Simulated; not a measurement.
Consider Mg₃Sb₂ (space group P-3m1, No. 164; a = 4.596 Å, c = 7.272 Å).

Levels (PAW): PBE (420 eV, no spin-orbit coupling); r2SCAN (500 eV, spin-orbit coupling left out); HSE06 (420 eV, no SOC); PBE+SOC (420 eV, spin-orbit coupling included).

One geometry, relaxed with PBE, under each level:

| level | band gap | lowest conduction level above the VBM at special points | pressure |
|---|---|---|---|
| PBE | 0.15 eV | K 0.28 eV; M 0.38 eV; L 0.45 eV; Γ 1.02 eV | 0.01 GPa |
| r2SCAN | 0.59 eV | K 0.60 eV; M 0.78 eV; L 0.88 eV; Γ 1.69 eV | -0.88 GPa |
| HSE06 | 0.60 eV | K 0.68 eV; M 0.82 eV; L 0.90 eV; Γ 1.65 eV | – |
| PBE+SOC | zero | – | 0.0 GPa |

Single points use the geometry relaxed with PBE. Their cutoffs differ, which shifts pressures a little. The hybrid gap comes from the SCF mesh plus the semilocal run's edge points and a few special points and is an upper bound. The spin-orbit shifts are approximate. Spin-orbit coupling, missing from the scalar runs, can matter with Sb. Stability against distortions was not tested. Gaps under 0.05 eV, about the width of the smearing, are given as zero. A zero or small gap of Mg3Sb2 can be the functional's error rather than a property of the material.
